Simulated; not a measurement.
Start of a relaxation of (AlN)3/(GaN)9 zinc blende (110) superlattice on SiC (AlN and GaN held in this type, which need not be the stable form):

```yaml
crystal:
  lattice:
    - [3.09705, 0.00000, 0.00000]
    - [0.00000, 4.37979, 0.00000]
    - [0.00000, 0.00000, 19.53796]
  atoms:
    - { symbol: Al, position: [0.00000, 0.00000, 0.00000] }
    - { symbol: N, position: [0.50000, 0.25000, 0.00000] }
    - { symbol: Al, position: [0.50000, 0.50000, 0.07987] }
    - { symbol: N, position: [0.00000, 0.75000, 0.07987] }
    - { symbol: Al, position: [0.00000, 0.00000, 0.15975] }
    - { symbol: N, position: [0.50000, 0.25000, 0.15975] }
    - { symbol: Ga, position: [0.50000, 0.50000, 0.24192] }
    - { symbol: N, position: [0.00000, 0.75000, 0.24192] }
    - { symbol: Ga, position: [0.00000, 0.00000, 0.32641] }
    - { symbol: N, position: [0.50000, 0.25000, 0.32641] }
    - { symbol: Ga, position: [0.50000, 0.50000, 0.41090] }
    - { symbol: N, position: [0.00000, 0.75000, 0.41090] }
    - { symbol: Ga, position: [0.00000, 0.00000, 0.49539] }
    - { symbol: N, position: [0.50000, 0.25000, 0.49539] }
    - { symbol: Ga, position: [0.50000, 0.50000, 0.57987] }
    - { symbol: N, position: [0.00000, 0.75000, 0.57987] }
    - { symbol: Ga, position: [0.00000, 0.00000, 0.66436] }
    - { symbol: N, position: [0.50000, 0.25000, 0.66436] }
    - { symbol: Ga, position: [0.50000, 0.50000, 0.74885] }
    - { symbol: N, position: [0.00000, 0.75000, 0.74885] }
    - { symbol: Ga, position: [0.00000, 0.00000, 0.83333] }
    - { symbol: N, position: [0.50000, 0.25000, 0.83333] }
    - { symbol: Ga, position: [0.50000, 0.50000, 0.91782] }
    - { symbol: N, position: [0.00000, 0.75000, 0.91782] }
```

Calculation: PBE (plane waves to 420 eV, PAW). Scalar-relativistic, without spin–orbit coupling. Its k-point mesh 8×6×2, Fermi–Dirac width 0.01 eV.

Held fixed: cell quantities a, b, angles; free forces relaxed under 0.02 eV/Å.

### Question
What does it relax into, and how much energy is released?

### Answer
The energy falls by 0.209 eV, and the end has space group Pmm2, which the start had and the run cannot lower.

```yaml
crystal:
  lattice:
    - [3.09705, 0.00000, 0.00000]
    - [0.00000, 4.37979, 0.00000]
    - [0.00000, 0.00000, 19.48338]
  atoms:
    - { symbol: Al, position: [0.00000, 0.99629, 0.99991] }
    - { symbol: N, position: [0.50000, 0.24215, 0.00093] }
    - { symbol: Al, position: [0.50000, 0.49621, 0.07987] }
    - { symbol: N, position: [0.00000, 0.74543, 0.07987] }
    - { symbol: Al, position: [0.00000, 0.99629, 0.15983] }
    - { symbol: N, position: [0.50000, 0.24215, 0.15882] }
    - { symbol: Ga, position: [0.50000, 0.49548, 0.24210] }
    - { symbol: N, position: [0.00000, 0.76004, 0.24107] }
    - { symbol: Ga, position: [0.00000, 0.99551, 0.32633] }
    - { symbol: N, position: [0.50000, 0.25701, 0.32664] }
    - { symbol: Ga, position: [0.50000, 0.49618, 0.41102] }
    - { symbol: N, position: [0.00000, 0.75688, 0.41090] }
    - { symbol: Ga, position: [0.00000, 0.99627, 0.49540] }
    - { symbol: N, position: [0.50000, 0.25680, 0.49544] }
    - { symbol: Ga, position: [0.50000, 0.49628, 0.57987] }
    - { symbol: N, position: [0.00000, 0.75683, 0.57987] }
    - { symbol: Ga, position: [0.00000, 0.99627, 0.66435] }
    - { symbol: N, position: [0.50000, 0.25680, 0.66430] }
    - { symbol: Ga, position: [0.50000, 0.49618, 0.74873] }
    - { symbol: N, position: [0.00000, 0.75688, 0.74884] }
    - { symbol: Ga, position: [0.00000, 0.99551, 0.83341] }
    - { symbol: N, position: [0.50000, 0.25701, 0.83311] }
    - { symbol: Ga, position: [0.50000, 0.49548, 0.91765] }
    - { symbol: N, position: [0.00000, 0.76004, 0.91868] }
```
